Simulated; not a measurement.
The reference is InAs in the zinc blende structure (space group F-43m, No. 216; a = 6.186 Å). Axes: x, y, z lie along the cube axes.

All numbers come from plane-wave PAW DFT at the PBE level (unnamed code 420 eV), no SOC.

Base values:

| Quantity | Result |
|---|---|
| Shortest interatomic distance | 2.679 Å |
| Pressure | 0.0 GPa |

The change: the cell is compressed by 5.58 % along z with no lateral relaxation; the atoms relax in the strained cell.

What happens to the shortest interatomic distance, energy relative to the base and pressure?

The shortest interatomic distance shrinks by 0.049 Å to 2.630 Å; the energy increases by 21 meV/atom; the pressure (mean of the normal stresses, compression positive) goes from zero to 3.1 GPa.

No phonon test of stability was made. The final runs are not spin-polarised.
